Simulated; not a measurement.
Defect: O vacancy in rutile GeO2, charge state +2. Calculation: PBE, PAW (plane waves to 420 eV).

Cell of 72 host sites held at the relaxed PBE lattice; one k-point at (0.250, 0.250, 0.250); Fermi-Dirac width 0.01 eV, spin-restricted; finite-size errors left in. Static, classical nuclei. The charge state is imposed; whether it is stable for some Fermi level was not computed. Forms of the defect that were not tried may lie lower.

Barriers: single points on a 2×2×2 k-point mesh shifted by half a step at the bands' geometries.

Relaxed starting cell (atoms counted from 1):

```
CELL_PARAMETERS angstrom
      8.97484     0.00000     0.00000
      0.00000     8.97484     0.00000
      0.00000     0.00000     8.71511
ATOMIC_POSITIONS crystal
  Ge 0.97939 0.97978 0.00074
  Ge 0.00065 0.00105 0.33340
  Ge 0.00062 0.00106 0.66816
  Ge 0.99937 0.49876 0.00080
  Ge 0.99786 0.49909 0.33459
  Ge 0.99781 0.49905 0.66700
  Ge 0.49829 0.99984 0.00080
  Ge 0.49864 0.99826 0.33459
  Ge 0.49863 0.99826 0.66700
  Ge 0.50661 0.50704 0.00085
  Ge 0.50326 0.50367 0.33583
  Ge 0.50324 0.50366 0.66583
  Ge 0.26129 0.26173 0.18344
  Ge 0.24829 0.24872 0.50080
  Ge 0.26134 0.26176 0.81816
  Ge 0.25011 0.74878 0.16688
  Ge 0.24893 0.74916 0.50081
  Ge 0.25015 0.74869 0.83472
  Ge 0.74836 0.25053 0.16686
  Ge 0.74873 0.24933 0.50079
  Ge 0.74826 0.25059 0.83470
  Ge 0.74651 0.74697 0.17069
  Ge 0.75285 0.75325 0.50079
  Ge 0.74654 0.74704 0.83088
  O  0.15513 0.15553 0.33254
  O  0.15514 0.15559 0.66904
  O  0.15136 0.65319 0.00078
  O  0.15172 0.65349 0.33271
  O  0.15180 0.65332 0.66884
  O  0.65273 0.15182 0.00077
  O  0.65305 0.15216 0.33269
  O  0.65286 0.15226 0.66882
  O  0.65302 0.65349 0.00077
  O  0.65377 0.65420 0.33497
  O  0.65373 0.65420 0.66662
  O  0.09595 0.39648 0.16614
  O  0.09571 0.40295 0.50079
  O  0.09593 0.39636 0.83545
  O  0.09965 0.91081 0.16178
  O  0.09711 0.90558 0.50080
  O  0.09943 0.91060 0.83973
  O  0.59128 0.40140 0.16616
  O  0.59885 0.40567 0.50080
  O  0.59121 0.40133 0.83549
  O  0.59437 0.90374 0.16741
  O  0.59659 0.90288 0.50079
  O  0.59440 0.90378 0.83417
  O  0.39600 0.09634 0.16615
  O  0.40249 0.09611 0.50079
  O  0.39590 0.09634 0.83543
  O  0.40096 0.59171 0.16616
  O  0.40521 0.59924 0.50080
  O  0.40086 0.59158 0.83551
  O  0.91035 0.10005 0.16178
  O  0.90512 0.09753 0.50079
  O  0.91004 0.09978 0.83972
  O  0.90329 0.59480 0.16741
  O  0.90244 0.59701 0.50079
  O  0.90330 0.59481 0.83416
  O  0.32966 0.33004 0.00083
  O  0.35048 0.35089 0.34215
  O  0.35050 0.35092 0.65945
  O  0.34775 0.84386 0.00079
  O  0.34503 0.84571 0.33330
  O  0.34503 0.84566 0.66836
  O  0.84344 0.34817 0.00079
  O  0.84527 0.34548 0.33328
  O  0.84525 0.34546 0.66833
  O  0.83879 0.83916 0.00083
  O  0.84732 0.84775 0.33143
  O  0.84728 0.84770 0.67012
```
Cell charge +2.

End state 1 differs by these moves (Å; atoms that move under 0.08 Å are left out):

| atom | element | Δx | Δy | Δz |
|---|---|---|---|---|
| 1 | Ge | 0.11 | 0.11 | 0.00 |
| 10 | Ge | 0.11 | 0.11 | 0.00 |
| 13 | Ge | -0.22 | -0.22 | 0.00 |
| 15 | Ge | -0.22 | -0.22 | 0.00 |
| 23 | Ge | -0.07 | -0.07 | 0.00 |
| 25 | O | -0.07 | -0.06 | 0.08 |
| 26 | O | -0.07 | -0.07 | -0.08 |
| 33 | O | 0.06 | 0.06 | 0.00 |
| 36 | O | 0.06 | 0.06 | 0.00 |
| 38 | O | 0.06 | 0.06 | 0.00 |
| 48 | O | 0.06 | 0.06 | 0.00 |
| 50 | O | 0.06 | 0.06 | 0.00 |
| 60 | O | -1.44 | -1.44 | 0.00 |
| 61 | O | -0.07 | -0.06 | -0.08 |
| 62 | O | -0.07 | -0.07 | 0.08 |
| 69 | O | 0.06 | 0.06 | 0.00 |

Problem. Predict the forward and backward barriers to end state 1 from PBE, PAW.

Solution. forward 0.74 eV, backward 0.74 eV; at the saddle point atom 60 has neighbours 2 Ge at 1.68 Å. The saddle point's order was not checked, and it lies on a symmetry element of the cell, where a band can be held.

End state 2 differs by these moves (Å; atoms that move under 0.08 Å are left out):

```
atom  element     Δx     Δy     Δz
----  -------  -----  -----  -----
1          Ge   0.17   0.17   0.00
4          Ge  -0.11   0.12  -0.14
5          Ge  -0.09   0.11   0.13
13         Ge   0.07  -0.29  -0.14
15         Ge  -0.12  -0.10   0.14
22         Ge  -0.04   0.09  -0.03
25          O  -0.05   0.05  -0.04
36          O   0.48  -2.12  -1.39
38          O  -0.02   0.08   0.00
39          O  -0.02  -0.07   0.05
48          O   0.13  -0.06   0.01
54          O  -0.08  -0.06   0.05
57          O   0.14  -0.13   0.00
58          O  -0.04   0.04   0.07
59          O  -0.04   0.06  -0.07
60          O   0.08   0.18   0.05
61          O  -0.11  -0.01  -0.12
62          O  -0.06  -0.03   0.07
66          O   0.08  -0.02   0.01
69          O   0.08   0.02   0.01
```

Problem. Predict the forward and backward barriers to end state 2 from PBE, PAW.

Solution. forward 1.52 eV, backward 1.52 eV; at the saddle point atom 36 has neighbours Ge at 1.77, Ge at 2.13 Å. The saddle point's order was not checked.

End state 3 differs by these moves (Å; atoms that move under 0.08 Å are left out):

```csv
atom,element,Δx,Δy,Δz
1,Ge,0.19,0.19,0.01
2,Ge,-0.19,-0.19,0.01
13,Ge,0.00,0.00,-0.27
14,Ge,0.12,0.12,0.14
15,Ge,-0.12,-0.12,0.14
23,Ge,-0.06,-0.06,0.03
24,Ge,0.06,0.06,0.03
25,O,0.00,0.00,-2.87
39,O,0.00,0.00,0.10
54,O,0.00,0.00,0.10
60,O,0.19,0.19,-0.07
61,O,-0.19,-0.19,-0.07
62,O,0.00,0.00,0.14
69,O,0.08,0.08,0.03
70,O,-0.08,-0.08,0.03
```

Problem. What forward and backward barriers to end state 3 does PBE, PAW give?

Solution. forward 2.73 eV, backward 2.73 eV; at the saddle point atom 25 has neighbours Ge at 1.72 Å. The saddle point's order was not checked, and it lies on a symmetry element of the cell, where a band can be held.

End state 4 differs by these moves (Å; atoms that move under 0.08 Å are left out):

| atom | element | Δx | Δy | Δz |
|---|---|---|---|---|
| 1 | Ge | 0.20 | 0.19 | 0.00 |
| 7 | Ge | 0.20 | 0.19 | 0.00 |
| 13 | Ge | -0.11 | -0.08 | -0.14 |
| 15 | Ge | -0.11 | -0.08 | 0.14 |
| 16 | Ge | -0.11 | -0.08 | 0.14 |
| 18 | Ge | -0.11 | -0.08 | -0.14 |
| 27 | O | 0.17 | 0.16 | 0.00 |
| 28 | O | -0.02 | -0.03 | 0.08 |
| 29 | O | -0.02 | -0.03 | -0.08 |
| 30 | O | 0.07 | 0.09 | 0.00 |
| 36 | O | 0.02 | 0.12 | 0.00 |
| 38 | O | 0.02 | 0.12 | 0.00 |
| 51 | O | 0.02 | 0.12 | 0.00 |
| 53 | O | 0.02 | 0.12 | 0.00 |
| 60 | O | 0.17 | 0.16 | 0.00 |
| 61 | O | -0.02 | -0.03 | -0.08 |
| 62 | O | -0.02 | -0.03 | 0.08 |
| 63 | O | -1.76 | 2.81 | 0.00 |
| 69 | O | 0.07 | 0.09 | 0.00 |

Problem. What forward and backward barriers to end state 4 does PBE, PAW give?

Solution. forward 4.54 eV, backward 4.54 eV; at the saddle point atom 63 has neighbours Ge at 1.92, Ge at 2.47; O at 2.42, O at 2.43 Å. The saddle point's order was not checked, and it lies on a symmetry element of the cell, where a band can be held.
